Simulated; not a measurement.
The parent structure is AlCo in the CsCl type structure (space group Pm-3m, No. 221; weakly magnetic (sensitive to the mesh)).

```
AlCo
1.0
    2.82389     0.00000     0.00000
    0.00000     2.82389     0.00000
    0.00000     0.00000     2.82389
Al Co
1 1
Cartesian
  0.00000   0.00000   0.00000
  1.41194   1.41194   1.41194
```

Cartesian axes are those of the cell as printed.

Computed with DFT with r2SCAN, PAW potentials and a 500 eV plane-wave cutoff, spin-orbit coupling left out.

For the base:

```
Quantity                         Value
-----------------------------  -------
Shortest interatomic distance  2.446 Å
Pressure                       0.0 GPa
Band gap                          zero
```

Perturbation: uniaxial strain ε_xx = −1.45 %, all other strain components held at zero, atoms relaxed at fixed cell.

Estimate the effect on the shortest interatomic distance.

The shortest interatomic distance decreases by 0.012 Å (2.446 Å → 2.434 Å).

Predict the new pressure.

The pressure (mean of the normal stresses, compression positive) goes from zero to 3.0 GPa.

How does this affect the energy relative to the base?

The energy grows by 2.5 meV/atom.

Predict the new band gap.

The band gap is still zero.

The magnetic state is the one reached from the starting moments; the real material's order can differ, and small cells can't hold many antiferromagnetic ones. Without a gap, meshes like the base's 16×16×16 leave anisotropic stresses uncertain by several tenths of a GPa, and small strain energies with them. Stability against distortions was not tested. Starting moments died away, wholly or in part, for uniaxial strain ε_xx = −1.45 % and the base; another magnetic solution may exist.
